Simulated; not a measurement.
Base system: Al2CdS4 (space group I-4, No. 82; a = 5.5213 Å, c = 10.1538 Å). Axes: x, y, z lie along a, b, c of the conventional cell.

The values are results of PBEsol (plane waves to 420 eV, PAW, spin-orbit coupling left out), not measurements.

One thing is altered: uniaxial strain ε_zz = −1.50 %, all other strain components held at zero; the atoms relax in the strained cell.

Problem. Predict the stress tensor and what it implies for the stiffness.

Solution. Stress of the strained cell less that of the base (GPa, compression positive):
```
   0.54    0.00    0.00
   0.00    0.54    0.00
   0.00    0.00    0.85
```

Then −Δσ_ii/ε with ε = -0.0150 gives secant stiffness values (nonlinear terms included at this strain): C33 ≈ 57 GPa, C13 ≈ 36 GPa and C23 ≈ 36 GPa.

No phonon test of stability was made.

The program is an electronic-structure code.
